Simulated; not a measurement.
Cost and result by functional for the surface energy of the (001) surface of monoclinic ZrO2 in its 1x1 cell (cut with top plane Zr, bottom plane Zr), outermost plane spacing 0.32 Å in the ideal cut (one of several cuts of this face) (in the relaxation O ended outermost), in the program (plane waves, PAW). Single points on the PBE structure, on one kind of machine; costs are rough ratios of the slab run's core time (references not counted) to the cheapest single point. r2SCAN's cost holds its higher cutoff (500 against 420 eV). Differences are taken against HSE06 for comparison alone: no measured value is at hand, so the table doesn't rank accuracy. HSE06 ran on a coarser k-mesh, which lowers its cost and carries part of its shift.

Slab: 30 atoms, O20Zr10, 12.8 Å thick at the start; k 5x5x1, smearing 0.025 eV, dipole-corrected; all atoms relaxed; held to the start's symmetry, so lower structures may exist; no spin, no spin-orbit, no U. These notes are the PBE run's.

```csv
functional,relative cost,surface energy (J/m²),less HSE06 (J/m²)
RPBE,1,1.76,-0.40
LDA,1,2.30,0.15
PBEsol,1,2.11,-0.05
r2SCAN,2,2.29,0.13
HSE06,20,2.15,0.00
PBE (the relaxed run's value),–,1.97,-0.19
```

The values span 0.54 J/m², while the single points' costs differ by a factor of roughly 20. Differences are of unrounded values.

The program is a code for electronic structure.
